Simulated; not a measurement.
MgSe under load (space group I4/mmm), PBEsol with spin-orbit coupling, rigid bands. Condition of this run: biaxial stress xx = yy = -2 GPa (compression positive) (the target of the relaxation). Band gap 1.50 eV, N_c = 4.47e18 cm⁻³ and N_v = 1.82e19 cm⁻³ at 300 K, conductivity masses along x (a = (0.00, 2.77, 2.70) Å; b = (2.77, 0.00, 2.70) Å; c = (2.77, 2.77, 0.00) Å) of 0.256 mₑ (electrons) and 0.831 mₑ (holes). Take k_BT = 0.02585 eV.

Q: What built-in voltage has an abrupt junction with N_A = 1e17 and N_D = 1e17 cm⁻³, all dopants ionised?

A: V_bi = E_g/e − (k_BT/e) ln(N_c N_v/(N_A N_D)) = 1.50 − 0.02585 × 9.00 = 1.27 V, for the computed gap.

Q: A film of it is 2 nm thick, with its normal along the direction named. Estimate the confinement energies in an infinite well.

A: ħ²π²/(2m t²) = 0.376 eV·nm²/(m/mₑ × t²) gives 367 meV for electrons and 113 meV for holes, so the gap would widen to about 1.98 eV. Finite barriers and nonparabolic bands lower this, and with several valleys or bands the heaviest mass along the normal sets the lowest level, not this average.

Q: What thermal injection velocity √(2k_BT/πm) limits a ballistic channel along the direction named?

A: 1.06e7 cm/s for electrons and 5.90e6 cm/s for holes, a ratio of √(m_h/m_e) = 1.80, for dilute carriers.

Rigid bands with the computed gap; masses take one relaxation time for all states.
